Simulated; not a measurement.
**PBE against PBEsol: hypothetical cubic perovskite RbHgI3, tensor shear ε_yz = −2.06 %**

The parent structure is RbHgI3 in the cubic perovskite structure (space group Pm-3m, No. 221; a = 6.0524 Å; a hypothetical phase, not in the database extracts checked). Axes: x, y, z lie along the cube axes.

(Cell as relaxed with PBE.)

Levels (PAW): PBE (420 eV, no spin-orbit coupling); PBEsol (420 eV, no SOC).

Each level relaxes its own structure.

```
base                      PBE    PBEsol
-------------------  --------  --------
volume per atom      44.34 Å³  41.14 Å³
lattice parameter a   6.052 Å   5.903 Å
band gap                 zero      zero
```

One thing is altered: tensor shear ε_yz = −2.06 % (engineering shear γ = -0.0412), atoms relaxed at fixed cell.

```tsv
quantity	PBE	PBEsol
band gap	zero	[?]
energy relative to the base (free energy F)	+1.2 meV/atom	[?]
pressure (mean of the normal stresses, compression positive)	0.0 GPa	[?]
```

Question: What does PBEsol give?

Answer: 
- band gap, PBEsol: zero
- energy relative to the base (free energy F), PBEsol: +1.3 meV/atom
- pressure (mean of the normal stresses, compression positive), PBEsol: 0.0 GPa

The two agree on the band gap and pressure. Neither level is exact; PBEsol is the comparison here, not a measurement.

Without a gap, meshes like the base's 8×8×8 leave anisotropic stresses uncertain by several tenths of a GPa, and small strain energies with them. The cells carry an imposed strain or load. Stability against distortions was not tested. The final runs are not spin-polarised. Many cubic perovskites are stable only at high temperature; tilts and polar distortions were not tested. The zero or small gap of RbHgI3 can change with the level of theory.
